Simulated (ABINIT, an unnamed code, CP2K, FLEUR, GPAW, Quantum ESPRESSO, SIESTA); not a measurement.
## One structure in several programs: SrAlGeH (P3m1, 4 atoms in the cell)

Self-consistent single point.

```yaml
crystal:
  lattice:
    - [4.26579, 0.00000, 0.00000]
    - [-2.13289, 3.69428, 0.00000]
    - [0.00000, 0.00000, 4.96727]
  atoms:
    - { symbol: Sr, position: [0.33333, 0.66667, 0.00460] }
    - { symbol: Al, position: [0.00000, 0.00000, 0.45805] }
    - { symbol: Ge, position: [0.66667, 0.33333, 0.56130] }
    - { symbol: H, position: [0.00000, 0.00000, 0.10525] }
```

All programs got the same cell, k-point mesh and kind of occupations (in the unnamed code's words: kpoints.mp_grid.grid = 5 5 4; scf.occupations.method = fermi_dirac; scf.occupations.width = 0.01 eV); potentials, basis and cutoffs are each program's usual ones.

```json
[
 {"code": "ABINIT", "model": "PBEsol, PAW (JTH v2.0 PBE PAW, files made for PBE)", "pressure (GPa)": "-1.90", "largest force (eV/Å)": "0.094", "gap on the mesh (eV)": "0.715", "k-points": "17", "cutoff": "60 Ry"},
 {"code": "FLEUR", "model": "PBEsol, all-electron FLAPW (FLEUR), scalar-relativistic valence", "pressure (GPa)": "–", "largest force (eV/Å)": "0.089", "gap on the mesh (eV)": "0.730", "k-points": "17", "cutoff": "Kmax 4.7 1/bohr"},
 {"code": "GPAW", "model": "PBEsol, GPAW PAW datasets PBEsol (made by gpaw-setup)", "pressure (GPa)": "-1.53", "largest force (eV/Å)": "0.076", "gap on the mesh (eV)": "0.705", "k-points": "17", "cutoff": "800 eV"},
 {"code": "unnamed code", "model": "PBEsol, PAW files made with PBE", "pressure (GPa)": "-1.96", "largest force (eV/Å)": "0.081", "gap on the mesh (eV)": "0.710", "k-points": "17", "cutoff": "default"},
 {"code": "SIESTA", "model": "GGA PBEsol, numerical atomic orbitals DZP, PseudoDojo PBEsol standard norm-conserving potentials (rewritten from UPF to PSML)", "pressure (GPa)": "1.55", "largest force (eV/Å)": "0.171", "gap on the mesh (eV)": "0.964", "k-points": "53", "cutoff": "grid 400 Ry"},
 {"code": "CP2K", "model": "PBEsol, GPW, DZVP-MOLOPT-SR-GTH basis, GTH-PBE potentials (GTH_POTENTIALS)", "pressure (GPa)": "-0.77", "largest force (eV/Å)": "0.141", "gap on the mesh (eV)": "0.605", "k-points": "51", "cutoff": "grid 500 Ry"},
 {"code": "Quantum ESPRESSO", "model": "PBEsol, PseudoDojo standard norm-conserving (PBESOL) pseudopotentials", "pressure (GPa)": "-1.94", "largest force (eV/Å)": "0.083", "gap on the mesh (eV)": "0.703", "k-points": "17", "cutoff": "80 Ry"}
]
```

Size of the force on each atom (eV/Å): Sizes of forces hide their directions.

| code | Sr1 | Al2 | Ge3 | H4 |
|---|---|---|---|---|
| ABINIT | 0.059 | 0.094 | 0.003 | 0.038 |
| FLEUR | 0.059 | 0.089 | 0.010 | 0.025 |
| GPAW | 0.056 | 0.076 | 0.009 | 0.028 |
| unnamed code | 0.057 | 0.081 | 0.003 | 0.022 |
| SIESTA | 0.039 | 0.103 | 0.171 | 0.034 |
| CP2K | 0.001 | 0.141 | 0.032 | 0.110 |
| Quantum ESPRESSO | 0.059 | 0.083 | 0.000 | 0.025 |

A dash marks a value that a program does not give, or that is left out as unsure.

Gaps are read on the mesh. Another mesh or the band path gives a smaller gap, so these values are not converged in the mesh.

The spread over the programs that give each value: pressure within 3.51 GPa; largest force within 0.095 eV/Å; gap on the mesh within 0.359 eV.

The starting cell comes from a database of computed structures (which also holds hypothetical and non-ambient phases and stackings), without a prior relaxation at this level.

Q: Why do the programs differ, and what cannot be compared?

A: Differences of this kind can come from the potentials, where these differ, and from what each basis and cutoff leave unconverged. The valence holds different numbers of electrons (ABINIT 28, FLEUR 28, GPAW 18, the unnamed code 28, SIESTA 28, CP2K 18, Quantum ESPRESSO 28). The zero of total energies and Fermi levels follows the potentials and each program's conventions, so they are not compared here. SIESTA and CP2K use small atom-centred bases, whose incompleteness enters pressures, forces and empty levels differently from a plane-wave cutoff. FLEUR treats all electrons, but the usual bases taken here (sphere radii, linearisation, local orbitals, empty states) were not tested for convergence, so the values are no reference for the others. The unnamed code's pressure is given at a fixed set of plane waves, as the other plane-wave codes print theirs. The programs reduce the same mesh by symmetry to different extents, which changes the work and not the result. In the pressure, SIESTA (by 3.47) and CP2K (by 1.15) lie more than 1 GPa from the median of the plane-wave programs. In the gap, SIESTA (by 0.257) lies more than 0.12 eV from the median of the plane-wave programs. In the force vectors, SIESTA (by 0.172) and CP2K (by 0.223) lie more than 0.08 eV/Å from the median of the plane-wave programs.

Keys are those of the unnamed code.
